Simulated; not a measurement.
**SiCl4 on Cu(111)**

Substrate model: Cu(111), 3x3 cell, 3 layers, lowest layer fixed; cell 7.6 x 7.6 Å at 60°; about 4 Å thick over the host's atoms, 9 atoms held. Method: PBE-D3(BJ) (plane waves to 420 eV, PAW). Sampling: 4x4x1 k points. The slab states were run without spin polarisation. No Hubbard U. Slab thickness, cell and mesh are as stated and are not converged limits. Each barrier is the saddle point's height over the relaxed start (climbing-image NEB, finished by a saddle search where needed); no vibrational corrections are included. The saddle order is not shown. The ends were relaxed from one prepared geometry each.

| step | adsorption (eV) | barrier (eV) | reaction energy (eV) | product desorption (eV) | outcome |
|---|---|---|---|---|---|
| the adsorbed fragment of SiCl4 loses a further Cl (ending with Cu(6)-Cl(a3), Cu(18)-Cl(a3), Cu(24)-Cl(a3)), starting from the product of an earlier step (SiCl4 dissociates at its Si-Cl bond, Cl on Cu and Si on Cu (to a Cu site 2.5 Å from the first)) | - | - | 0.17 | - | the path is no single step: it dips on the way, to +0.14 eV against the start (images of the band, not relaxed states; only the highest image climbs, so other tops are lower bounds), and its highest point lies 0.28 eV over the start, 0.28 eV over the lowest state before it and 0.14 eV over the lowest state after it; reaction energy between the relaxed ends +0.17 eV |
| the adsorbed fragment of SiCl4 loses a further Cl (ending with Cu(6)-Cl(a4), Cu(18)-Cl(a4), Cu(24)-Cl(a4)), starting from the product of an earlier step (SiCl4 dissociates at its Si-Cl bond, Cl on Cu and Si on Cu (to a Cu site 2.5 Å from the first)) | - | - | 0.17 | - | the path is no single step: it dips on the way, to +0.14 eV against the start (images of the band, not relaxed states; only the highest image climbs, so other tops are lower bounds), and its highest point lies 0.28 eV over the start, 0.28 eV over the lowest state before it and 0.14 eV over the lowest state after it; reaction energy between the relaxed ends +0.17 eV |

Negative energies mean that energy is released. Adsorption energies are against the free molecule and the surface state that the step starts from.
